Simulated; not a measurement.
**Na2S: energy against strain**

Na2S (antifluorite, Fm-3m, 23.611 Å³/atom at rest) under an equal strain ε in the (001) plane with the normal axis free, as in a coherent film. PBE in a plane-wave DFT program (PAW, default set), 420 eV, 9×9×9 Γ-centred mesh, Fermi-Dirac smearing 0.05 eV; ions are relaxed within the symmetry of each cell.

Here s stands for strain and y for E less E0.

```
strain (%)  E less E0 (meV/atom)
----------  --------------------
-3.00                          ?
-1.50                       2.05
-1.00                       0.91
-0.50                       0.23
0.00                        0.00
0.50                        0.22
1.00                        0.87
1.50                        1.95
```

Fit y of the 7 rows that show it with a parabola. Least squares gives y = 0.002 - 0.0279·s + 0.8881·s². Residuals (row less fit): 0.008, -0.008, -0.008, -0.002, 0.010, 0.008, -0.008; standard error 0.010 (degrees of freedom: 4). Twice the quadratic coefficient over the volume, 2 × 0.8881 meV × 10⁴ × 0.1602 / 23.611 Å³, is twice the biaxial elastic modulus of this plane = 121 ± 0.6 GPa.

**Question.** What does the fit predict for y at s = -3.00, and how far is the calculated value from it?

**Answer.** y = 0.002 - 0.0279 × (-3.0) + 0.8881 × (-3.0)² = 8.079 meV/atom. The calculation gives 8.35 meV/atom, 0.271 meV/atom above the prediction (3.2 % of the range of y in the table). The row lies outside the fitted rows, so this is an extrapolation. From the scatter of the fitted rows alone, a prediction at this place has a standard error of 0.039 meV/atom, so the miss is 6.9 times that.

One order more, fitted to all 13 runs of the series, follows each within 0.01, so the miss is the next term of a smooth law. Rows are the converged runs of the series near zero and its far end; series whose fitted rows scatter by over a few per cent of the range, as at a crossing or softening among them, aren't shown in this form. Most that stay on the fit to the last digits aren't either.
